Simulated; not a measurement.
**A computed series for Sn: element substitutions**

Start from Sn (space group I4_1/amd, No. 141; a = 5.947 Å, c = 3.212 Å).

Each row replaces one element on all its sites; cell and atoms are relaxed.

Method: Kohn–Sham DFT with the PBE functional, run with PAW and 420 eV plane waves, no SOC, earlier PAW set.

```csv
change,space group,band gap,density,shortest interatomic distance
base,I4_1/amd (No. 141),zero,6.94 g/cm³,3.080 Å
Sn → C,Fd-3m (No. 227),___,___,___
Sn → H,Fd-3m (No. 227),zero,0.49 g/cm³,1.304 Å
Sn → Ni,I4_1/amd (No. 141),zero,8.11 g/cm³,2.308 Å
Sn → Cd,I4_1/amd (No. 141),zero,7.23 g/cm³,3.008 Å
```

Problem. What belongs in the blanks?

Solution. 
- Sn → C, band gap: 4.13 eV
- Sn → C, density: 3.50 g/cm³
- Sn → C, shortest interatomic distance: 1.547 Å

The magnetic state is the one reached from the starting moments; the real material's order can differ, and small cells can't hold many antiferromagnetic ones. No phonon test of stability was made. As relaxed here, H, Ni and Cd are hypothetical phases, not in the database extracts checked.
